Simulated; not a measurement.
**Band gap of antifluorite Na2S at several levels of theory**

No measured gap is used here.

Question: Put these levels in order of the band gap that they give for antifluorite Na2S, smallest first: Hartree–Fock, PBE, r²SCAN0.

Answer: PBE (2.51 eV), r²SCAN0 (4.47 eV), Hartree–Fock (9.58 eV)

Computed values are for a static lattice.  Values are at the measured cell. Cutoffs and k meshes differ between the levels. The program's density-functional and Hartree–Fock values are scalar-relativistic unless marked +SOC, with PAW data made under PBE.
